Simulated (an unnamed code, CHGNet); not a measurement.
For InF₃ (R-3c, No. 167; cell taken from a computed entry), the machine-learned potential CHGNet-r²SCAN (trained on r²SCAN data) gives:

```
Item                              Result
------------------------------  --------
equilibrium lattice constant a   5.107 Å
lattice parameter c             14.725 Å
```

Question: What does r²SCAN-D4 (PAW; the unnamed code) give for the same quantities?

Answer: 
- lattice constant a: 5.209 Å (grows by 2.0 %)
- lattice parameter c: 14.668 Å (shrinks by 0.4 %)

Changes are worked out from the printed values.

Unless a cell is named, each level is at its own relaxed cell (CHGNet-r²SCAN 13.86, r²SCAN-D4 14.36 Å³/atom).

Caveats: the relaxation could not lower the start's symmetry, so the cell can be a saddle point above a distorted one (CHGNet-r²SCAN, r²SCAN-D4). The unnamed code's density-functional and Hartree–Fock values are scalar-relativistic unless marked +SOC, with PAW data made under PBE.
